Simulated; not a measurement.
**Pressure series in PbO2**

Consider PbO₂ in the rutile structure (space group P4_2/mnm, No. 136; a = 5.082 Å, c = 3.444 Å).

Cell and atoms are relaxed at each pressure.

Level of theory: PBE (PAW; 420 eV plane waves; no spin-orbit coupling).

Notes on the quantities. enthalpy: H = E + PV relative to the base's energy.

| change | lattice parameter a | enthalpy |
|---|---|---|
| base | 9.603 bohr | – |
| pressure −2 GPa | 9.694 bohr | -0.19 eV/atom |
| pressure −1 GPa | 9.646 bohr | -0.09 eV/atom |
| pressure 0.3 GPa | 9.590 bohr | +0.03 eV/atom |
| pressure 0.7 GPa | 9.573 bohr | +0.06 eV/atom |
| pressure 1.5 GPa | ___ | +0.14 eV/atom |
| pressure 3 GPa | 9.486 bohr | +0.27 eV/atom |
| pressure 5 GPa | 9.418 bohr | +0.45 eV/atom |
| pressure 7.5 GPa | 9.341 bohr | +0.67 eV/atom |
| pressure 10 GPa | 9.271 bohr | +0.89 eV/atom |

Q: Complete the table.

A: 
- pressure 1.5 GPa, lattice parameter a: 9.541 bohr

Load acts through the strain it causes; cell and atoms are relaxed under it. Whether these cells are dynamically stable was not tested. Competing high-pressure phases were not computed. All final runs are without spin polarisation.
